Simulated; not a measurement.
ZrSe2 under a change: biaxial strain −2.50 %, plane normal [001], relaxed out of plane

The reference is ZrSe2 in the CdI2 type structure (space group P-3m1, No. 164; a = 3.7351 Å, c = 6.0315 Å; layered, stacked along the Cartesian z axis). Axes: x lies along a and z along c of the hexagonal cell.

Modification: compressive biaxial strain of 2.50 % in the plane normal to [001], as in epitaxy on a mismatched substrate; the out-of-plane cell vector and the atoms relax.

Calculations: PBE-D3(BJ), PAW, 420 eV (without spin-orbit coupling). Settings: 14×14×8 k-points, 0.05 eV Fermi–Dirac smearing.

The space group is still P-3m1 (No. 164) and the shortest interatomic distance falls by 0.0168 Å, from 2.684 Å to 2.668 Å. The pressure (mean of the normal stresses, compression positive) goes from zero to 2.3 GPa and the band gap stays zero. The out-of-plane strain amounts to +0.95 % (rough) and the mean in-plane stress (compression positive) amounts to +3.4 GPa (rough).

Without a gap, meshes like the base's 14×14×8 leave anisotropic stresses uncertain by several tenths of a GPa, and small strain energies with them. Whether these cells are dynamically stable was not tested. The final runs are not spin-polarised. Gaps under 0.05 eV, about the width of the smearing, are given as zero. Unstrained bulk ZrSe2 is a semiconductor in experiment; its zero gap here is an underestimate by PBE.
